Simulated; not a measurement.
Consider Cu$_{3}$N (space group Pm-3m, No. 221; a = 3.7649 Å).

One thing is altered: a negative pressure, −1 GPa.

Levels (PAW): PBEsol (420 eV, no spin-orbit coupling); r2SCAN (500 eV, no spin-orbit coupling); HSE06 (420 eV, scalar-relativistic without spin-orbit coupling).

At the geometry relaxed with PBEsol, these levels gave the following band gaps, in shuffled order: (a) zero, (b) 0.82 eV, (c) 0.20 eV.

Problem. Match each gap to its level.

Solution. (a) PBEsol; (b) HSE06; (c) r2SCAN.

Single points use the geometry relaxed with PBEsol. HSE06 was sampled on its mesh, a few special points and the semilocal edge points, so its gap is an upper bound. Load acts through the strain it causes; cell and atoms are relaxed under it. No phonon test of stability was made. The final runs are not spin-polarised. Gaps under 0.05 eV, about the width of the smearing, are given as zero. The zero or small gap of Cu3N can change with the level of theory.
